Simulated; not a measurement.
The reference is TlBiS₂ (space group R-3m, No. 166; a = 4.157 Å, c = 22.334 Å (hexagonal axes)). Axes: x lies along a and z along c of the hexagonal cell.

Calculations: PBE (plane waves to 420 eV, PAW, scalar-relativistic without spin-orbit coupling).

Modification: every lattice vector is shortened by 1.80 %, atoms relaxed at fixed cell.

### Question
Predict the stress tensor and what it implies for the stiffness.

### Answer
Stress of the strained cell less that of the base (GPa, compression positive):
```
   2.60    0.00    0.00
   0.00    2.60    0.00
   0.00    0.00    2.35
```

Then B = −ΔP/(ΔV/V₀) with ΔV/V₀ = -0.0530 gives secant stiffness values (nonlinear terms included at this strain): B (at held cell shape, above the free-shape value) ≈ 47 GPa.

As a check, the harmonic strain energy −½ V₀ Δσ:ε is 12 meV/atom; the computed energy rise is 11 meV/atom.

Stability against distortions was not tested.

The program is a code for electronic structure.
